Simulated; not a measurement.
Start of a relaxation of an H-capped diamond nanowire along [100], 9 atoms a period besides the caps:

```xyz
21
Lattice="16.0000 0.0000 0.0000 0.0000 16.0000 0.0000 0.0000 0.0000 3.5700" Properties=species:S:1:pos:R:3 pbc="T T T"
C      6.2150     8.0000     1.7850
C      7.1075     7.1075     0.8925
C      7.1075     8.8925     2.6775
C      8.0000     6.2150     1.7850
C      8.0000     8.0000     0.0000
C      8.0000     9.7850     1.7850
C      8.8925     7.1075     2.6775
C      8.8925     8.8925     0.8925
C      9.7850     8.0000     1.7850
H      5.5799     7.3649     2.4201
H      5.5799     8.6351     1.1499
H      6.4724     6.4724     0.2574
H      6.4724     9.5276     3.3126
H      7.3649     5.5799     2.4201
H      8.6351     5.5799     1.1499
H      7.3649    10.4201     1.1499
H      8.6351    10.4201     2.4201
H      9.5276     6.4724     3.3126
H      9.5276     9.5276     0.2574
H     10.4201     7.3649     1.1499
H     10.4201     8.6351     2.4201
```

These are PBE (plane waves to 420 eV, PAW) values and carry that method's errors. Mesh 1×1×10. No spin polarisation. It repeats along c; a and b span vacuum. An idealised model, cut from the bulk lattice. Fermi–Dirac width 0.02 eV. Atoms and the period are free.

Question: What does it relax into, and how much energy is released?

Answer: The free energy falls by 0.277 eV a period.

```xyz
21
Lattice="16.0000 0.0000 0.0000 0.0000 16.0000 0.0000 0.0000 0.0000 3.7406" Properties=species:S:1:pos:R:3 pbc="T T T"
C      6.2447     8.0000     1.8703
C      7.1231     7.1231     0.9580
C      7.1231     8.8769     2.7827
C      8.0000     6.2447     1.8703
C      8.0000     8.0000     0.0000
C      8.0000     9.7553     1.8703
C      8.8769     7.1231     2.7827
C      8.8769     8.8769     0.9580
C      9.7553     8.0000     1.8703
H      5.5802     7.3546     2.4641
H      5.5802     8.6454     1.2765
H      6.4667     6.4667     0.3709
H      6.4667     9.5333     3.3697
H      7.3546     5.5802     2.4641
H      8.6454     5.5802     1.2765
H      7.3546    10.4198     1.2765
H      8.6454    10.4198     2.4641
H      9.5333     6.4667     3.3697
H      9.5333     9.5333     0.3709
H     10.4198     7.3546     1.2765
H     10.4198     8.6454     2.4641
```
